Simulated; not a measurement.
Defect calculation: Se_Mo in monolayer 1H MoSe2

Computed with PBE, PAW (plane waves to 420 eV). Cell and caveats: 48-site cell; 3×3×1 Γ-centred k-points; start: the Mo site; energies good to tenths of an eV.

Neighbours after relaxation, in Å: of the Se atom: Se 2.55, Se 2.55, Se 2.55, Se 2.55, Mo 2.75, Mo 2.75.

Formation energies E_f are those of the neutral cell. Chemical conditions: Mo-rich (Δμ(Mo) = 0.00 eV, Δμ(Se) = -1.02 eV; only phases computed here count, gases as isolated molecules at 0 K); Se-rich (Δμ(Mo) = -2.05 eV, Δμ(Se) = 0.00 eV; only phases computed here count, gases as isolated molecules at 0 K). Reference phases: Mo: bcc Mo, Se: trigonal Se.

```
charge         moment (μB)  point group  largest move off a lattice site (Å)  E_f, Mo-rich (eV)  E_f, Se-rich (eV)
------  ------------------  -----------  -----------------------------------  -----------------  -----------------
0       not spin-polarised          C2v                                 0.78               6.06               2.99
```

Point groups are those of the whole cell at tolerances of 0.03 and 0.1 Å ("near" where only the looser one holds); none is given for unsettled states.

All states together cost around 5 core-hours (rough).
